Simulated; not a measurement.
Start from CsPbCl$_{3}$ in the cubic perovskite structure (space group Pm-3m, No. 221).

```yaml
crystal:
  lattice:
    - [5.73561, 0.00000, 0.00000]
    - [0.00000, 5.73561, 0.00000]
    - [0.00000, 0.00000, 5.73561]
  atoms:
    - { symbol: Cs, position: [0.00000, 0.00000, 0.00000] }
    - { symbol: Pb, position: [0.50000, 0.50000, 0.50000] }
    - { symbol: Cl, position: [0.50000, 0.00000, 0.50000] }
    - { symbol: Cl, position: [0.00000, 0.50000, 0.50000] }
    - { symbol: Cl, position: [0.50000, 0.50000, 0.00000] }
```

Cartesian axes are those of the cell as printed.

All numbers come from plane-wave PAW DFT at the PBE level (unnamed code 420 eV), spin-orbit coupling left out.

Strains are applied to the cell and any free atomic positions relax; under biaxial strain the out-of-plane vector relaxes too.

One change was made to it. Results:

The pressure (mean of the normal stresses, compression positive) goes from zero to 0.74 GPa; the band gap decreases by 0.23 eV (2.21 eV → 1.98 eV).

Question: Which change produced these results?
A) biaxial strain −3.00 %, plane normal [001], relaxed out of plane
B) biaxial strain −2.40 %, plane normal [001], relaxed out of plane
C) biaxial strain −1.20 %, plane normal [001], relaxed out of plane
D) biaxial strain −1.80 %, plane normal [001], relaxed out of plane
E) biaxial strain −0.60 %, plane normal [001], relaxed out of plane

Answer: D, biaxial strain −1.80 %, plane normal [001], relaxed out of plane. For comparison, the band gap in the other runs: biaxial strain −0.60 %, plane normal [001], relaxed out of plane gives 2.14 eV; biaxial strain −1.20 %, plane normal [001], relaxed out of plane gives 2.06 eV; biaxial strain −3.00 %, plane normal [001], relaxed out of plane gives 1.80 eV; biaxial strain −2.40 %, plane normal [001], relaxed out of plane gives 1.89 eV.

With Pb present, leaving out spin-orbit coupling can change the band edges. Stability against distortions was not tested. Many cubic perovskites are stable only at high temperature; tilts and polar distortions were not tested. This is not the structure that CsPbCl3 has at room temperature and ambient pressure.
